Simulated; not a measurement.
C (I4_1/amd), the program with PBE, rigid bands: Condition of this run: biaxial stress in (001) of -22 GPa (compression positive) (the target of the relaxation). band gap 3.45 eV, N_c = 1.84e19 cm⁻³ and N_v = 5.87e18 cm⁻³ at 300 K, conductivity masses along y (a = (0.00, 1.81, 1.77) Å; b = (1.81, 0.00, 1.77) Å; c = (1.81, 1.81, 0.00) Å) of 0.295 mₑ (electrons) and 0.326 mₑ (holes). Take k_BT = 0.02585 eV.

**Question.** Find the intrinsic carrier density and the intrinsic Fermi level.

**Answer.** n_i = √(N_c N_v) exp(−E_g/2k_BT) = 1.04e19 × exp(−66.73) = 1.1e-10 cm⁻³. The level lies (k_BT/2) ln(N_v/N_c) = -15 meV from mid-gap (positive towards the conduction band). Each 0.1 eV added to the gap lowers n_i by a factor of 6.9.

**Question.** What built-in voltage has an abrupt junction with N_A = 1e16 and N_D = 1e18 cm⁻³, all dopants ionised?

**Answer.** V_bi = E_g/e − (k_BT/e) ln(N_c N_v/(N_A N_D)) = 3.45 − 0.02585 × 9.29 = 3.21 V. It follows the computed gap one for one.

**Question.** A film of it is 5 nm thick, with its normal along the direction named. Estimate the confinement energies in an infinite well.

**Answer.** ħ²π²/(2m t²) = 0.376 eV·nm²/(m/mₑ × t²) gives 51.0 meV for electrons and 46.1 meV for holes, so the gap would widen to about 3.55 eV. Finite barriers and nonparabolic bands lower this, and with several valleys or bands the heaviest mass along the normal sets the lowest level, not this average.

Rigid, parabolic bands with the computed gap; masses take one relaxation time for all states. Spin-orbit coupling is left out. Geometry: cell and atoms relaxed with PBEsol.
